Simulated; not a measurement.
The reference is YN in the rock salt structure (space group Fm-3m, No. 225).

```xyz
2
Lattice="0.0000 2.4281 2.4281 2.4281 0.0000 2.4281 2.4281 2.4281 0.0000" Properties=species:S:1:pos:R:3 pbc="T T T"
N      0.0000     0.0000     0.0000
Y      2.4281     2.4281     2.4281
```

Cartesian axes are those of the cell as printed.

Level of theory: PBEsol, PAW, cutoff 420 eV, no spin-orbit coupling.

Before the change:

- Band gap: 0.08 eV
- Volume per atom: 14.31 Å³

One thing is altered: biaxial strain −0.63 %, plane normal [001], relaxed out of plane (Cartesian); in-plane vectors clamped, the third vector and the atoms free.

Problem. How does this affect the band gap and volume per atom?

Solution. The band gap narrows from 0.08 eV to 0.04 eV; the volume per atom shrinks by 0.137 Å³ to 14.18 Å³.

Whether these cells are dynamically stable was not tested. The final runs are not spin-polarised. Both gaps are about as small as the smearing width, 0.05 eV. The zero or small gap of YN can change with the level of theory.
